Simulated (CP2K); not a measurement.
Band structure of FeAl (P1, 2 atoms in the cell).

```
CELL_PARAMETERS angstrom
      2.91000     0.00000     0.00000
      0.00000     2.91000     0.00000
      0.00000     0.00000     2.91000
ATOMIC_POSITIONS crystal
  Al 0.49229 0.50068 0.50528
  Fe 0.00771 0.99932 0.99472
```

Level of theory: PBE, GPW, DZVP-MOLOPT-SR-GTH basis, GTH-PBE potentials (GTH_POTENTIALS) in CP2K.

Settings: CUTOFF = 600 Ry; REL_CUTOFF = 40 Ry; SMEAR/METHOD = GAUSSIAN; SIGMA = 0.136 eV; KPOINTS/SCHEME = MONKHORST-PACK 10 10 10; GAMMA_CENTERED = T; XC_FUNCTIONAL = PBE; Al/BASIS_SET = DZVP-MOLOPT-SR-GTH-q3; Al/POTENTIAL = GTH-PBE-q3; Fe/BASIS_SET = DZVP-MOLOPT-SR-GTH-q16; Fe/POTENTIAL = GTH-PBE-q16; METHOD = GPW; EPS_DEFAULT = 1e-10; EXTRAPOLATION = USE_GUESS.

The starting cell has typed, rounded lattice constants, without a prior relaxation at this level. Its atoms were displaced at random from the sites of space group no. 221. Spin polarisation is off. Values carry the incompleteness of an atom-centred basis.

Levels in eV from the Fermi level, bands 6 to 11:
```tsv
point	6	7	8	9	10	11
Γ	-2.11	-2.11	0.13	0.13	0.14	6.28
X	-5.82	-1.44	-0.82	-0.82	0.26	1.20
M	-2.24	-2.05	-2.02	-0.58	-0.58	0.81
R	-3.21	-3.21	0.85	0.85	3.09	3.09
```

Bands cross the Fermi level along this path, so the cell is metallic at this level.

Higher empty bands are left out: an atom-centred basis made for the valence describes them poorly.
